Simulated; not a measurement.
Subject: the reaction energy. Reaction: 2 RuO2 (rutile) + 2 TiN (rock salt) → 2 TiO2 (rutile) + 2 Ru (hcp) + N2 (gas). Negative: the products are lower in energy.

TiO2 (rutile, P4₂/mnm), 6 atoms in the cell; spin state with PBE: run without spin, k-point mesh 12×8×8 on the run's own vectors.
TiO2 is taken in the tetragonal space group P4₂/mnm (No. 136), the rutile structure, Pearson symbol tP6. Lattice parameters: a = 4.644 Å, b = 4.644 Å, c = 2.964 Å, α = 90.00°, β = 90.00°, γ = 90.00°. Ti on 2b has 6 O at 1.958–2.004 Å (octahedral). O on 4g is coordinated by 3 Ti at 1.958–2.004 Å (trigonal planar). (Neighbours: up to the widest gap in distance over summed covalent radii, below 1.35, at either atom; cation-cation and far metal-metal contacts left out.)

Ru (hcp, P6₃/mmc), 2 atoms in the cell; spin state with PBE: run without spin, k-point mesh 30×30×14 on the run's own vectors. Conventional cell: a = b = 2.722 Å, c = 4.294 Å, α = β = 90.00°, γ = 120.00°.

RuO2 (rutile, P4₂/mnm), 6 atoms in the cell; metallic (partly filled levels) with PBE; spin state with PBE: run without spin, k-point mesh 12×8×8 on the run's own vectors.
```
RuO2
1.0
    0.00000     0.00000     3.11955
    4.52446     0.00000     0.00000
    0.00000     4.52446     0.00000
Ru O
2 4
Direct
  0.50000   0.50000   0.50000
  0.00000   0.00000   0.00000
  0.50000   0.80569   0.19431
  0.50000   0.19431   0.80569
  0.00000   0.30569   0.30569
  0.00000   0.69431   0.69431
```

TiN (rock salt, Fm-3m), 2 atoms in the cell; metallic (partly filled levels) with PBE; spin state with PBE: run without spin, k-point mesh 14×14×14 on the run's own vectors.
```cif
data_N4Ti4
_chemical_formula_sum 'Ti4 N4'
_space_group_name_H-M_alt 'Fm-3m'
_space_group_IT_number 225
_space_group_name_Hall '-F 4 2 3'
_cell_length_a 4.24687
_cell_length_b 4.24687
_cell_length_c 4.24687
_cell_angle_alpha 90.000
_cell_angle_beta 90.000
_cell_angle_gamma 90.000
loop_
_atom_site_label
_atom_site_type_symbol
_atom_site_symmetry_multiplicity
_atom_site_Wyckoff_symbol
_atom_site_fract_x
_atom_site_fract_y
_atom_site_fract_z
_atom_site_occupancy
Ti1 Ti 4 a 0.00000 0.00000 0.00000 1
N1 N 4 b 0.50000 0.50000 0.50000 1
```
(The calculation used a cell of 2 atoms; values per cell refer to that cell.)

An isolated N2 molecule (singlet) in a box of 11 × 11 × 13 Å.

Plane-wave PAW calculations with the program, its PAW set soft_1, cutoff 420 eV, 500 eV for r2SCAN. The structures are at rest with PBE; other levels are single points on them, but for the rows marked own geometry. Neutral cells; Fermi-Dirac smearing of at most 0.10 eV in the solids, energies taken to zero width. The lattices are those relaxed with PBE, so at other levels the solids can be strained, which adds to the spread. A dispersion term (D3(BJ), or D4 for r2SCAN) was computed beside these levels and is taken off wherever the name lacks it. Space groups of crystals are read within 0.01 Å. Nuclei at rest; no vibrational terms. No structure search was made; lower ones may exist. The d electrons get no Hubbard U.

**Question.** What value does PBE give?

**Answer.** -5.13 eV, for 2 RuO2 (rutile) + 2 TiN (rock salt) → 2 TiO2 (rutile) + 2 Ru (hcp) + N2 (gas).

**Question.** List the value at the remaining levels and say how far they part.

**Answer.** 
```json
[
 {"Functional": "PBE+D3(BJ)", "value (eV)": "-4.66", "less PBE": "0.47"},
 {"Functional": "r2SCAN (own geometry)", "value (eV)": "-5.03", "less PBE": "0.10"}
]
```

The levels shown span 0.47 eV, from PBE (-5.13) to PBE+D3(BJ) (-4.66).
